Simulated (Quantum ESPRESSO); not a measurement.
Quantum ESPRESSO run on MnF₂ (P4_2/mnm, 6 atoms in the cell): self-consistent single point.

Level of theory: PBE, PseudoDojo standard norm-conserving (PBE) pseudopotentials (plane waves; Quantum ESPRESSO).

The change in words: lattice scaled by 0.98. Reference geometry:
```
CELL_PARAMETERS angstrom
      4.92082     0.00000     0.00000
      0.00000     4.92082     0.00000
      0.00000     0.00000     3.34287
ATOMIC_POSITIONS crystal
  Mn 0.50000 0.50000 0.50000
  Mn 0.00000 0.00000 0.00000
  F  0.69517 0.69517 0.00000
  F  0.30483 0.30483 0.00000
  F  0.80483 0.19517 0.50000
  F  0.19517 0.80483 0.50000
```
Moments meant for the start (each program seeds them in its own way; μB, in the order of the atoms Mn Mn F F F F): 4.0 4.0 0.0 0.0 0.0 0.0.

Reference input (self-consistent single point, DFT, PBE, plane waves, PseudoDojo standard norm-conserving (PBE) pseudopotentials): ecutwfc = 100 Ry; occupations = smearing; smearing = fermi-dirac; degauss = 0.0036749 Ry; nspin = 2; potentials = {Mn: Mn.upf, F: F.upf}; K_POINTS = automatic 4 4 5 0 0 0; conv_thr = 1e-11 Ry; mixing_beta = 0.2. This run's input differs from it in these lines:

```diff
@@ -26,12 +26,12 @@
 CELL_PARAMETERS {angstrom}
-   4.92081600     0.00000000     0.00000000
-   0.00000000     4.92081600     0.00000000
-   0.00000000     0.00000000     3.34287200
+   4.82240000     0.00000000     0.00000000
+   0.00000000     4.82240000     0.00000000
+   0.00000000     0.00000000     3.27601500
 ATOMIC_POSITIONS {angstrom}
-Mn    2.46040800    2.46040800    1.67143600
+Mn    2.41120000    2.41120000    1.63800750
 Mn    0.00000000    0.00000000    0.00000000
-F     3.42080366    3.42080366    0.00000000
-F     1.50001234    1.50001234    0.00000000
-F     3.96042034    0.96039566    1.67143600
-F     0.96039566    3.96042034    1.67143600
+F     3.35238781    3.35238781    0.00000000
+F     1.47001219    1.47001219    0.00000000
+F     3.88121219    0.94118781    1.63800750
+F     0.94118781    3.88121219    1.63800750
 K_POINTS {automatic}
```

Log, with long lists cut:

```
     Self-consistent Calculation

     iteration #  1     ecut=   100.00 Ry     beta= 0.20

     total energy              =    -633.21059923 Ry
     estimated scf accuracy    <       0.62987468 Ry

     total magnetization       =    10.00 Bohr mag/cell
     absolute magnetization    =    10.00 Bohr mag/cell

     iteration #  2     ecut=   100.00 Ry     beta= 0.20

     total energy              =    -633.23935325 Ry
     estimated scf accuracy    <       0.19554756 Ry

     total magnetization       =    10.00 Bohr mag/cell
     absolute magnetization    =    10.00 Bohr mag/cell

     iteration #  3     ecut=   100.00 Ry     beta= 0.20

   [... lines left out ...]
     estimated scf accuracy    <          1.9E-11 Ry

     total magnetization       =    10.00 Bohr mag/cell
     absolute magnetization    =    10.00 Bohr mag/cell

     iteration # 16     ecut=   100.00 Ry     beta= 0.20

     Magnetic moment per site  (integrated on atomic sphere of radius R)
     atom   1 (R=0.178)  charge= 12.3195  magn=  4.1736
     atom   2 (R=0.178)  charge= 12.3195  magn=  4.1736
     atom   3 (R=0.178)  charge=  6.6848  magn=  0.1070
     atom   4 (R=0.178)  charge=  6.6848  magn=  0.1070
     atom   5 (R=0.178)  charge=  6.6848  magn=  0.1070
     atom   6 (R=0.178)  charge=  6.6848  magn=  0.1070
     End of self-consistent calculation

     the Fermi energy is     8.4844 ev

!    total energy              =    -633.28586712 Ry
     estimated scf accuracy    <          3.5E-12 Ry
     smearing contrib. (-TS)   =      -0.00000001 Ry
     internal energy E=F+TS    =    -633.28586711 Ry

     total magnetization       =    10.00 Bohr mag/cell
     absolute magnetization    =    10.00 Bohr mag/cell

     convergence has been achieved in  16 iterations

     Forces acting on atoms (cartesian axes, Ry/au):

     atom    1 type  1   force =     0.00000000    0.00000000    0.00000000
     atom    2 type  1   force =     0.00000000    0.00000000    0.00000000
     atom    3 type  2   force =     0.00131727    0.00131727    0.00000000
     atom    4 type  2   force =    -0.00131727   -0.00131727    0.00000000
   [... lines left out ...]

     Total force =     0.003726     Total SCF correction =     0.000001

          total   stress  (Ry/bohr**3)                   (kbar)     P=       69.36
   0.00044845   0.00000000   0.00000000           65.97        0.00        0.00
   0.00000000   0.00044845   0.00000000            0.00       65.97        0.00
   0.00000000   0.00000000   0.00051757            0.00        0.00       76.14

   JOB DONE.
```

The run converged in 16 iterations. Against the reference run the free energy rises by 17.9 meV/atom, the pressure goes from 0.61 to 6.94 GPa, the largest force goes from 0.016 to 0.048 eV/Å, the gap on the mesh goes from 1.305 to 1.203 eV and the size of the net moment stays at 1.67 μB/atom.

The starting cell comes from a database of computed structures (which also holds hypothetical and non-ambient phases and stackings), without a prior relaxation at this level. Its lattice was rescaled by a random factor within 2.5 % of one. For this run, on top of that: lattice scaled by 0.98. Both Mn moments are parallel (ferromagnetic), as in the typed start. Rutile MnF₂ is an antiferromagnet in its ground state, and that order was not run here, so the energies, pressures and gaps are those of the ferromagnetic state. With a pressure of about 7 GPa the cell is away from its equilibrium volume at this level.

Cost on one core of a shared machine: roughly 5 min.
